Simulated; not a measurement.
BP: thickness series

The reference is BP in the zinc blende structure (space group F-43m, No. 216).

```
BP
1.0
    0.00000     2.27414     2.27414
    2.27414     0.00000     2.27414
    2.27414     2.27414     0.00000
P B
1 1
Direct
  0.75000   0.75000   0.75000
  0.00000   0.00000   0.00000
```

Cartesian axes are those of the cell as printed.

Free-standing slabs (2 atom(s) a layer) normal to [110] with 15 Å of vacuum; in-plane cell held at bulk.

Method: PBE (PAW, no spin-orbit coupling), earlier PAW set.

Notes on the quantities. excess energy per area of both faces: slab less bulk energy over the cell's area: twice a surface energy; uncertain by up to 0.07 J/m²; layer's space group: with vacuum.

```tsv
change	excess energy per area of both faces	thickness between the outermost nuclei	layer's space group	band gap
base	–	–	–	1.25 eV
1 layer	–	–	Pmm2 (No. 25)	zero
2 layers	2.73 J/m²	1.78 Å	Pmn2_1 (No. 31)	1.37 eV
3 layers	4.0 J/m²	3.54 Å	Pmm2 (No. 25)	zero
4 layers	3.87 J/m²	5.10 Å	Pmn2_1 (No. 31)	0.63 eV
5 layers	3.94 J/m²	6.72 Å	Pmm2 (No. 25)	0.55 eV
6 layers	3.91 J/m²	8.31 Å	Pmn2_1 (No. 31)	0.50 eV
7 layers	3.92 J/m²	9.92 Å	Pmm2 (No. 25)	0.24 eV
```

Slab and bulk use different k-meshes, which limits the precision of the excess energy. No phonon test of stability was made. All final runs are without spin polarisation. The zero or small gap of BP can change with the level of theory.
